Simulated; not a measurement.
# A constructed model of the (111)A surface of zinc-blende GaP (in the relaxation 2 Ga–Ga bonds formed), Ga-terminated, 2x2 Ga adatom that started at T1 (atop a surface Ga) and relaxed into a hollow between three surface Ga (bottom of the slab: 3 H on 4 bottom sites)

All values below come from PBE (plane waves to 420 eV, PAW).

Set-up: 36 atoms, 14.3 Å thick at the start with caps and adatoms; mesh 3x3x1; 0.025 eV smearing; dipole correction on; 8 atoms held, the rest relaxed; symmetry of the start imposed; no spin, no spin-orbit, no U. In PBE it is, or lies within 0.01 eV a 1x1 cell of, the lowest of the 2 structures of its composition computed so far; subsurface sites and larger cells were not tried.

```
Property                                                               Result
-----------------------------------------------  ----------------------------
gap of the slab on its k-mesh                                         0.49 eV
highest filled level below the top vacuum level                       4.26 eV
energy released by relaxation                                         2.46 eV
cost                                             very roughly 40 core-minutes
```
